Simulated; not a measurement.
```yaml
crystal:
  lattice:
    - [4.38128, 0.00000, 0.00000]
    - [-2.19064, 3.79430, 0.00000]
    - [0.00000, 0.00000, 70.99154]
  atoms:
    - { symbol: Cd, position: [0.00000, 0.00000, 0.00157] }
    - { symbol: Se, position: [0.00000, 0.00000, 0.03907] }
    - { symbol: Cd, position: [0.33333, 0.66667, 0.05179] }
    - { symbol: Se, position: [0.33333, 0.66667, 0.08951] }
    - { symbol: Cd, position: [0.66667, 0.33333, 0.10223] }
    - { symbol: Se, position: [0.66667, 0.33333, 0.13995] }
    - { symbol: Cd, position: [0.00000, 0.00000, 0.15270] }
    - { symbol: Te, position: [0.00000, 0.00000, 0.19286] }
    - { symbol: Cd, position: [0.33333, 0.66667, 0.20956] }
    - { symbol: Te, position: [0.33333, 0.66667, 0.24943] }
    - { symbol: Cd, position: [0.66667, 0.33333, 0.26615] }
    - { symbol: Te, position: [0.66667, 0.33333, 0.30602] }
    - { symbol: Cd, position: [0.00000, 0.00000, 0.32276] }
    - { symbol: Te, position: [0.00000, 0.00000, 0.36261] }
    - { symbol: Cd, position: [0.33333, 0.66667, 0.37935] }
    - { symbol: Te, position: [0.33333, 0.66667, 0.41920] }
    - { symbol: Cd, position: [0.66667, 0.33333, 0.43594] }
    - { symbol: Te, position: [0.66667, 0.33333, 0.47578] }
    - { symbol: Cd, position: [0.00000, 0.00000, 0.49252] }
    - { symbol: Te, position: [0.00000, 0.00000, 0.53236] }
    - { symbol: Cd, position: [0.33333, 0.66667, 0.54910] }
    - { symbol: Te, position: [0.33333, 0.66667, 0.58893] }
    - { symbol: Cd, position: [0.66667, 0.33333, 0.60567] }
    - { symbol: Te, position: [0.66667, 0.33333, 0.64550] }
    - { symbol: Cd, position: [0.00000, 0.00000, 0.66224] }
    - { symbol: Te, position: [0.00000, 0.00000, 0.70206] }
    - { symbol: Cd, position: [0.33333, 0.66667, 0.71880] }
    - { symbol: Te, position: [0.33333, 0.66667, 0.75863] }
    - { symbol: Cd, position: [0.66667, 0.33333, 0.77537] }
    - { symbol: Te, position: [0.66667, 0.33333, 0.81520] }
    - { symbol: Cd, position: [0.00000, 0.00000, 0.83194] }
    - { symbol: Te, position: [0.00000, 0.00000, 0.87177] }
    - { symbol: Cd, position: [0.33333, 0.66667, 0.88851] }
    - { symbol: Te, position: [0.33333, 0.66667, 0.92834] }
    - { symbol: Cd, position: [0.66667, 0.33333, 0.94509] }
    - { symbol: Te, position: [0.66667, 0.33333, 0.98490] }
```

Level of theory: PBE (plane waves to 420 eV, PAW). Scalar-relativistic, without spin–orbit coupling; with elements this heavy it can move edges by tenths of an eV. Its k-point mesh 6×6×1, Fermi–Dirac width 0.01 eV.

### Question
This cell holds two materials in layers. Name them, and give its gap.

### Answer
A (111) superlattice of 3 double layers of CdSe and 15 of CdTe (both in the zinc blende type), in-plane lattice that of CdSe; the cell holds Cd18Se3Te15 (CdSe held in this type, which need not be the stable form).
```
Item                                                                                                                        Value
-----------------------------------------------------------------------  --------------------------------------------------------
strain of bulk CdTe held on this lattice, in plane and along the normal                                     -6.40 %, then +5.11 %
PBE gap of the superlattice over the mesh and listed points off it       under 0.05 eV, a closing that PBE's small gaps can cause
slope of the mean potential energy in CdSe                                                                         +1.8 MV/cm × e
slope of the mean potential energy in CdTe                                                                         -0.1 MV/cm × e
```
